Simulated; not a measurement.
Consider Si in the diamond structure (space group Fd-3m, No. 227; a = 5.4703 Å). Axes: x, y, z lie along the cube axes.

The values are results of PBE, no spin-orbit coupling, not measurements.

For the base:

| Quantity | Value |
|---|---|
| Valley order | a point along ⟨100⟩, about 1.0 Å⁻¹ from Γ 0.61 eV; L along ⟨111⟩ 1.46 eV |

Now apply this change: biaxial strain −3.00 %, plane normal [001], relaxed out of plane (Cartesian); in-plane vectors clamped, the third vector and the atoms free.

Problem. Predict the new valley order and energy relative to the base.

Solution. The valley order (the lowest conduction-band minima on the path, energy above the VBM, named in the base's zone) goes from a point along ⟨100⟩, about 1.0 Å⁻¹ from Γ 0.61 eV; L along ⟨111⟩ 1.46 eV to a point along [100], about 1.0 Å⁻¹ from Γ 0.26 eV; a point along [001], about 1.0 Å⁻¹ from Γ 0.72 eV; L along [1-1-1] 1.34 eV; the energy rises by 20 meV/atom.

The levels and masses belong to the bands next to the band gap. Whether these cells are dynamically stable was not tested.
